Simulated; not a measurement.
# AlCr₂B₂ (space group Cmmm, No. 65; non-magnetic)

Space group Cmmm (No. 65); a = 2.9015 Å, b = 10.9768 Å, c = 2.9017 Å, α = 90.00°, β = 90.00°, γ = 90.00°

| atom | site | symmetry | x | y | z |
|---|---|---|---|---|---|
| Al | 2a | mmm | 0.0000 | 0.0000 | 0.0000 |
| Cr | 4j | m2m | 0.5000 | 0.1482 | 0.5000 |
| B | 4i | m2m | 0.0000 | 0.2054 | 0.0000 |
(The calculation used a cell of 5 atoms; values per cell refer to that cell.)

The values are results of PBEsol/PAW, no spin-orbit coupling, not measurements. Settings: 14×14×13 k-points, 0.05 eV Fermi–Dirac smearing.

```yaml
volume_per_atom: 9.24 Å³
density: 5.48 g/cm³
band_gap: zero
total_energy: -1506.163 eV/atom (σ→0; compares only within this code and set-up)
```

No phonon test of stability was made. Starting moments died away, wholly or in part, for the base; another magnetic solution may exist. The final runs are not spin-polarised. An odd electron count without spin: AlCr2B2.
